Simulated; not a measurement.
Start from CdO in the rock salt structure (space group Fm-3m, No. 225; a = 4.708 Å).

Structures relaxed with Kohn–Sham DFT with the r2SCAN functional, run with PAW and 500 eV plane waves, no SOC, earlier PAW set.

Base:

Simulated powder pattern, Cu Kα1, λ = 1.54056 Å (kinematic, ideal powder, no thermal factors, no anomalous dispersion; the 14 strongest lines at most, above 2 %, up to 2θ = 90°):

```json
[
 {"2θ (°)": "32.92", "I/Imax (%)": "100", "hkl": "(111)"},
 {"2θ (°)": "38.20", "I/Imax (%)": "89", "hkl": "(200)"},
 {"2θ (°)": "55.13", "I/Imax (%)": "57", "hkl": "(220)"},
 {"2θ (°)": "65.72", "I/Imax (%)": "41", "hkl": "(311)"},
 {"2θ (°)": "69.05", "I/Imax (%)": "18", "hkl": "(222)"},
 {"2θ (°)": "81.75", "I/Imax (%)": "8.5", "hkl": "(400)"}
]
```

It is then changed as follows: a fraction x = 0.25 of the O sites is given to Se, ordered in a cell of 8 atoms (starting symmetry Pm-3m) and fully relaxed.

Starting cell:

```xyz
8
Lattice="-4.9898 0.0000 0.0000 0.0000 -4.9898 0.0000 0.0000 0.0000 4.9898" Properties=species:S:1:pos:R:3 pbc="T T T"
Se     0.0000     0.0000     0.0000
O     -2.4949    -4.9898     2.4949
O     -4.9898    -2.4949     2.4949
O     -2.4949    -2.4949     0.0000
Cd    -2.4949    -2.4949     2.4949
Cd     0.0000    -2.4949     0.0000
Cd    -2.4949     0.0000     0.0000
Cd     0.0000     0.0000     2.4949
```

**Question.** Where do the lines fall after the change?

**Answer.** 
Simulated powder pattern, Cu Kα1, λ = 1.54056 Å (kinematic, ideal powder, no thermal factors, no anomalous dispersion; the 14 strongest lines at most, above 2 %, up to 2θ = 90°):

```tsv
2θ (°)	I/Imax (%)	hkl
17.70	6.5	(100)
25.14	5.7	(110)
30.91	62	(111)
35.84	100	(200)
40.25	3.4	(210)
44.28	2.6	(211)
51.59	67	(220)
61.37	26	(311)
64.42	22	(222)
75.97	9.9	(400)
84.24	11	(331)
86.96	28	(420)
```

The indices refer to each structure's own conventional cell; one index is shown for lines that coincide. The space group is now Pm-3m (No. 221).

Each cell is one ordered arrangement of few atoms, which overstates ordering effects compared with a random alloy. Whether these cells are dynamically stable was not tested.
